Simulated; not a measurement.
Here is the system:

```yaml
crystal:
  lattice:
    - [0.00000, 3.36756, 3.36756]
    - [3.36756, 0.00000, 3.36756]
    - [3.36756, 3.36756, 0.00000]
  atoms:
    - { symbol: W, position: [0.00000, 0.00000, 0.00000] }
    - { symbol: I, position: [0.25000, 0.25000, 0.25000] }
    - { symbol: I, position: [0.75000, 0.75000, 0.75000] }
```

No spin polarisation.

Computed with PBE, no spin-orbit coupling, earlier PAW set. Settings: 9×9×9 k-points, 0.05 eV Fermi–Dirac smearing.

Problem. What gap character does the calculation give?

Solution. Indirect, K–Γ (46 % along) → Γ–L (70 % along).

Problem. Predict the band gap.

Solution. 0.60 eV.

Problem. What electron mass does the calculation give?

Solution. 0.82 mₑ along k, 0.97 mₑ across (off the special points).

Spin-orbit coupling, missing from the scalar runs, can matter with I and W. Effective masses come from finite differences of ±0.01 Å⁻¹. Along k means along the line from Γ to the band edge. Stability against distortions was not tested. The cell was made from a cubic fluorite-type cell of WSe2 (not its layered ground state) by this change: Se → I; the result is a hypothetical phase, not in the database extracts checked.
